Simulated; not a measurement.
A structure of GaN 8H (hccchccc) (a stacking that need not occur in nature) off equilibrium:

```
CELL_PARAMETERS angstrom
      3.21627     0.00000     0.00000
     -1.60813     2.78537     0.00000
      0.00000     0.00000    21.00858
ATOMIC_POSITIONS crystal
  Ga 0.00000 0.00000 0.00000
  N  0.00000 0.00000 0.09375
  Ga 0.66667 0.33333 0.12500
  N  0.66667 0.33333 0.21875
  Ga 0.33333 0.66667 0.25000
  N  0.33333 0.66667 0.34375
  Ga 0.00000 0.00000 0.37500
  N  0.00000 0.00000 0.46875
  Ga 0.66667 0.33333 0.50000
  N  0.66667 0.33333 0.59375
  Ga 0.00000 0.00000 0.62500
  N  0.00000 0.00000 0.71875
  Ga 0.33333 0.66667 0.75000
  N  0.33333 0.66667 0.84375
  Ga 0.66667 0.33333 0.87500
  N  0.66667 0.33333 0.96875
```

Level of theory: PBE (plane waves to 420 eV, PAW). Scalar-relativistic, without spin–orbit coupling. Its k-point mesh 9×9×2, Fermi–Dirac width 0.01 eV.

What forces act on the atoms (eV/Å, in the order given), and what is the pressure?


| atom | Fx | Fy | Fz |
|---|---|---|---|
| Ga1 | 0.000 | 0.000 | 0.021 |
| N2 | 0.000 | 0.000 | 0.031 |
| Ga3 | 0.000 | 0.000 | -0.055 |
| N4 | 0.000 | 0.000 | 0.021 |
| Ga5 | 0.000 | 0.000 | -0.022 |
| N6 | 0.000 | 0.000 | 0.023 |
| Ga7 | 0.000 | 0.000 | -0.022 |
| N8 | 0.000 | 0.000 | 0.003 |
| Ga9 | 0.000 | 0.000 | 0.021 |
| N10 | 0.000 | 0.000 | 0.031 |
| Ga11 | 0.000 | 0.000 | -0.055 |
| N12 | 0.000 | 0.000 | 0.021 |
| Ga13 | 0.000 | 0.000 | -0.022 |
| N14 | 0.000 | 0.000 | 0.023 |
| Ga15 | 0.000 | 0.000 | -0.022 |
| N16 | 0.000 | 0.000 | 0.003 |

Pressure: -0.03 GPa.
